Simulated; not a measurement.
## Defect calculation: Se on the Te site (Se_Te) in an ideal free-standing model of monolayer tellurium (α-tellurene: 1T-MoS2-type sheet, P-3m1, three Te atoms per cell)

Level of theory: PBE, PAW (plane waves to 420 eV). Details: 27-site cell; 3×3×1 Γ-centred k-points; start: the Te(2) site (outer layer, three Te neighbours); no spin–orbit coupling; energies good to tenths of an eV.

Neighbours after relaxation, in Å: of the Se atom: Te 2.86, Te 2.86, Te 2.86.

Formation energies E_f are those of the neutral cell. Chemical conditions: host crystal and elements as references (Δμ(Te) = 0.092 eV, Δμ(Se) = 0.00 eV; Se taken from its element, since no compound that bounds it was computed at this level; only phases computed here count, gases as isolated molecules at 0 K). Reference phases: Se: trigonal Se, Te: trigonal Te.

```
charge         moment (μB)  point group  largest move off a lattice site (Å)  E_f, host crystal and elements as references (eV)
------  ------------------  -----------  -----------------------------------  -------------------------------------------------
0       not spin-polarised          C3v                                 0.29                                              -0.03
```

Point groups are those of the whole cell at tolerances of 0.03 and 0.1 Å ("near" where only the looser one holds); none is given for unsettled states.

All states together cost about 30 core-minutes (a rough figure).
